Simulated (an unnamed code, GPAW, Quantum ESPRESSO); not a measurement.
# Code comparison for NbAs (I4_1md, 4 atoms in the cell)

Self-consistent single point.

```
NbAs
1.0
   -1.70848     1.70848     5.82059
    1.70848    -1.70848     5.82059
    1.70848     1.70848    -5.82059
Nb As
2 2
Direct
  0.74972   0.74972   0.00000
  0.49972   0.99972   0.50000
  0.16728   0.16728   0.00000
  0.91728   0.41728   0.50000
```

All programs got the same cell, k-point mesh and kind of occupations (in the unnamed code's words: kpoints.mp_grid.grid = 8 8 8; scf.occupations.method = gaussian; scf.occupations.width = 0.1 eV); potentials, basis and cutoffs are each program's usual ones.

```
code                                                       model  pressure (GPa)  largest force (eV/Å)  cutoff
----------------  ----------------------------------------------  --------------  --------------------  ------
unnamed                                   PBE, default PAW files            7.76                 0.058  420 eV
Quantum ESPRESSO  PBE, GBRV 1.5 ultrasoft (PBE) pseudopotentials            8.33                 0.057   40 Ry
GPAW                PBE, GPAW PAW datasets PBE (gpaw-data 1.0.1)            7.44                 0.055  600 eV
```

The spread over the programs that give each value: pressure within 0.89 GPa; largest force within 0.003 eV/Å.

The starting cell comes from a database of computed structures (which also holds hypothetical and non-ambient phases and stackings), without a prior relaxation at this level. Its lattice was rescaled by a random factor within 2.5 % of one. On the unnamed code's run: Spin polarisation is off. In the base run, with a pressure of about 8 GPa the cell is away from its equilibrium volume at this level.

Question: Why do the programs differ, and what cannot be compared?

Answer: Differences of this kind can come from the potentials, where these differ, and from what each basis and cutoff leave unconverged. The valence holds different numbers of electrons (unnamed code 56, Quantum ESPRESSO 36, GPAW 36). The zero of total energies and Fermi levels follows the potentials and each program's conventions, so they are not compared here. The unnamed code's pressure is given at a fixed set of plane waves, as the other plane-wave codes print theirs; with its correction for the finite basis it is 7.79 GPa.

Left out of this page: ABINIT and FLEUR (with a known weakness of the program); Elk (not drawn, or without a comparable value); SIESTA (unsound by tests on forces, stress, charge or solver warnings).

Keys are those of the unnamed code.
